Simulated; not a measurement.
```
CELL_PARAMETERS angstrom
      0.00000     3.04385     3.04385
      3.04385     0.00000     3.04385
      3.04385     3.04385     0.00000
ATOMIC_POSITIONS crystal
  In 0.75000 0.75000 0.75000
  As 0.00000 0.00000 0.00000
```

Computed with PBEsol, rigid bands (plane waves, PAW, scalar-relativistic). Cell: cell and atoms relaxed with PBEsol.

Problem. Is this a good metal at this level?

Solution. No gap shows at this level, but r2SCAN opens one on the same cell, so the missing gap may be the functional's error (that test had no spin-orbit coupling). N(E_F) = 0.0035 states/eV a cell at 300 K and the Drude plasma energy along the best axis is 0.185 eV, against 9 to 13 eV for Cu, Ag and Al at such levels.

Spin-orbit coupling is left out; it can open or close a small gap.
